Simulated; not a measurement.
A computed series for Na: pressure series

Start from Na in the bcc (W type) structure (space group Im-3m, No. 229; a = 4.1707 Å).

Cell and atoms are relaxed at each pressure.

Method: PBEsol, no SOC.

Notes on the quantities. enthalpy: H = E + PV relative to the base's energy.

| variant | enthalpy | volume per atom |
|---|---|---|
| base | – | 36.28 Å³ |
| pressure −1 GPa | -0.24 eV/atom | 43.15 Å³ |
| pressure 0.9 GPa | +0.19 eV/atom | 32.93 Å³ |
| pressure 2.1 GPa | +0.43 eV/atom | 30.06 Å³ |
| pressure 4.5 GPa | +0.85 eV/atom | 26.42 Å³ |
| pressure 9 GPa | +1.53 eV/atom | 22.58 Å³ |
| pressure 15 GPa | +2.32 eV/atom | 19.70 Å³ |
| pressure 22.5 GPa | +3.18 eV/atom | (withheld) |
| pressure 30 GPa | +3.97 eV/atom | 15.99 Å³ |

Question: What belongs in the blanks?

Answer: 
- pressure 22.5 GPa, volume per atom: 17.49 Å³

Load acts through the strain it causes; cell and atoms are relaxed under it. Whether these cells are dynamically stable was not tested. Competing high-pressure phases were not computed.
